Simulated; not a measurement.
```
CELL_PARAMETERS angstrom
     -0.00374     0.00000     5.76778
      5.94242     0.00000    -0.00384
      0.00000     8.31242     0.00000
ATOMIC_POSITIONS crystal
  La 0.01602 0.54531 0.25000
  La 0.98400 0.45470 0.75000
  La 0.51293 0.94788 0.75000
  La 0.48705 0.05213 0.25000
  Lu 0.99999 0.00000 0.00000
  Sc 0.50001 0.50000 0.00000
  Sc 0.50001 0.50000 0.50000
  Lu 0.99999 0.00000 0.50000
  O  0.20631 0.30510 0.43868
  O  0.79369 0.69490 0.56132
  O  0.69262 0.20563 0.55952
  O  0.30737 0.79437 0.44048
  O  0.30737 0.79437 0.05952
  O  0.69262 0.20563 0.94048
  O  0.79369 0.69490 0.93868
  O  0.20631 0.30510 0.06132
  O  0.88446 0.95409 0.25000
  O  0.11552 0.04591 0.75000
  O  0.38763 0.54372 0.75000
  O  0.61239 0.45627 0.25000
```

Methods: PBE (plane waves to 420 eV, PAW); HSE06 (plane waves to 420 eV, PAW). Geometries and values that name no level are of the first. Spin–orbit coupling is left out; PBE gaps are too small against experiment. Its k-point mesh 4×4×3, Fermi–Dirac width 0.01 eV. HSE06 ran on meshes of its own (3×3×2); its edges and gaps are taken over the mesh and over extra points off it, mostly where PBE has its edges.

**Question.** Give the composition and order of this alloy cell, and its volume, bond lengths and gap.

**Answer.** A 20-atom cell of La(Sc,Lu)O3 started in the GdFeO3-type perovskite structure, site fractions Sc 0.500, Lu 0.500, short-range order -0.33 in the first shell of the mixed sites (0 is random, a negative value favours unlike neighbours), space group P2_1/m at the end, an ordered arrangement that its symmetry holds.
```
Item                                                                                                                                                                                                                       Value
----------------------------------------------  --------------------------------------------------------------------------------------------------------------------------------------------------------------------------------
volume per atom                                                                                                                                                                                                         14.25 Å³
La–O bonds                                                                                                                                                                          2.647 Å on average, from 2.366 to 3.022 (32)
La–Sc bonds                                                                                                                                                                         3.598 Å on average, from 3.377 to 3.885 (16)
La–Lu bonds                                                                                                                                                                         3.599 Å on average, from 3.410 to 3.851 (16)
Lu–O bonds                                                                                                                                                                          2.212 Å on average, from 2.199 to 2.227 (12)
check of the structure type                     not passed: over a tenth of the atoms count other neighbours than the ideal type within 1.2 times their shortest bond (scaled by covalent radii), so no mixing enthalpy is given
PBE gap over the mesh and listed points off it                                                                                                                                                                           3.97 eV
HSE06 gap (3×3×2 mesh)                                                                                                                                                                                                   6.05 eV
```
